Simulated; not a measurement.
Ag2O: energy against strain

Ag2O (cuprite, Pn-3m, 18.575 Å³/atom at rest, cube axes along x, y and z) under a strain ε along a cube axis (axis z), the other axes held. PBE in a plane-wave DFT program (PAW, default set), 420 eV, 7×7×7 Γ-centred mesh, Fermi-Dirac smearing 0.05 eV; ions are relaxed within the symmetry of each cell.

Here s stands for strain and y for E less E0.

| strain (%) | E less E0 (meV/atom) |
|---|---|
| -1.20 | 0.58 |
| -0.60 | 0.11 |
| 0.00 | 0.00 |
| 0.60 | 0.14 |
| 1.20 | 0.60 |
| 3.00 | ? |

Question: Fit y against s with a parabola, and predict the withheld value at s = 3.00.

Answer: Least squares gives y = -0.015 + 0.0117·s + 0.4187·s². Residuals (row less fit): 0.006, -0.019, 0.015, -0.003, -0.002; standard error 0.018 (degrees of freedom: 2). Twice the quadratic coefficient over the volume, 2 × 0.4187 meV × 10⁴ × 0.1602 / 18.575 Å³, is the elastic constant C11 = 72 ± 2 GPa. At the withheld row, y = -0.015 + 0.0117 × 3.0 + 0.4187 × 3.0² = 3.788 meV/atom. The calculation gives 3.70 meV/atom, 0.088 meV/atom below the prediction (2.4 % of the range of y in the table). The row lies outside the fitted rows, so this is an extrapolation. From the scatter of the fitted rows alone, a prediction at this place has a standard error of 0.114 meV/atom, so the miss is 0.8 times that.

One order more, fitted to all 11 runs of the series, follows each within 0.02 meV/atom, so the series is smooth. The miss is no larger than the scatter of the fitted rows can give at this distance, so it doesn't by itself show a next term. This level leaves no gap over 0.05 eV at strain -1.20, -0.60, 0.00, 0.60, 1.20, 3.00, where the mesh may be coarse. The primitive cell can neither tilt nor turn polar against its symmetry, as such crystals can under strain. Rows are the converged runs of the series near zero and its far end; series whose fitted rows scatter by over a few per cent of the range, as at a crossing or softening among them, aren't shown in this form. Most that stay on the fit to the last digits aren't either.
